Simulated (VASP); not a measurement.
# Li2Se: energy against volume

Li2Se (antifluorite, Fm-3m, 18.000 Å³/atom and stress up to 0.05 GPa in the relaxed cell, cube axes along x, y and z) under an equal strain ε along all three axes. PBE in VASP (plane waves, PAW), 600 eV, 10×10×10 Γ-centred mesh, Gaussian smearing 0.05 eV; ions are relaxed, or left where forces stay under 0.02 eV/Å, within the symmetry of each cell.

Here V stands for volume and E for E less E0.

| volume (Å³/atom) | E less E0 (meV/atom) | pressure (GPa) |
|---|---|---|
| 16.9415 | 8.38 | 2.37 |
| 17.2021 | 4.85 | 1.73 |
| 17.4654 | 2.31 | 1.14 |
| 17.7313 | 0.71 | 0.57 |
| 18.0000 | 0.00 | 0.05 |
| 18.2714 | 0.16 | -0.45 |
| 18.5454 | 1.16 | -0.91 |
| 18.8222 | 2.95 | -1.35 |
| 19.1017 | 5.47 | -1.76 |
| 19.6691 | ? | ? |

Taking the third-order Birch-Murnaghan form, a cubic in V^(-2/3) for E over the 9 complete rows: With u = V^(-2/3) - 0.146, the rows have u = 0.005600, 0.004065, 0.002553, 0.001064, -0.000403, -0.001849, -0.003272, -0.004675, -0.006057. Least squares gives E = 0.110 + 343.3·u + 202667·u² - 42233·u³. Residuals (row less fit): -0.001, -0.002, 0.003, 0.005, -0.005, -0.008, 0.002, 0.011, -0.005; standard error 0.008 (degrees of freedom: 5). Its minimum lies at u = -0.000847, so V0 = (0.145153)^(-3/2) = 18.08. There d²E/du² = 405500 and d³E/du³ = -253400, so B0 = (4/9) × 18.08^(-7/3) × 405500 × 0.160218 = 33.6 GPa (the last factor turns the table's units into GPa), and B0' = 4 + (2/3) × 0.145153 × (-253400)/405500 = 3.9. B0' rests on the cubic coefficient alone and has a standard error of 0.1 from these residuals.

Question: Predict the withheld E at V = 19.6691 from the fit, and compare with the calculation.

Answer: u = -0.008761, so E = 0.110 + 343.3 × (-0.008761) + 202667 × (-0.008761)² - 42233 × (-0.008761)³ = 12.686 meV/atom. The calculation gives 12.71 meV/atom, 0.024 meV/atom above the prediction (0.2 % of the range of E in the table). The row lies outside the fitted rows, so this is an extrapolation. From the scatter of the fitted rows alone, a prediction at this place has a standard error of 0.031 meV/atom, so the miss is 0.8 times that.

Other structures, which can take over under pressure, weren't tried. The same form fitted to the pressure column gives B0' = 3.9; series where the two differ by over 0.4 aren't shown. Rows are the converged runs of the series near zero and its far end, less any whose ions stayed unrelaxed beside relaxed ones; series whose fitted rows scatter by over a few per cent of the range, as at a crossing or softening among them, aren't shown in this form.
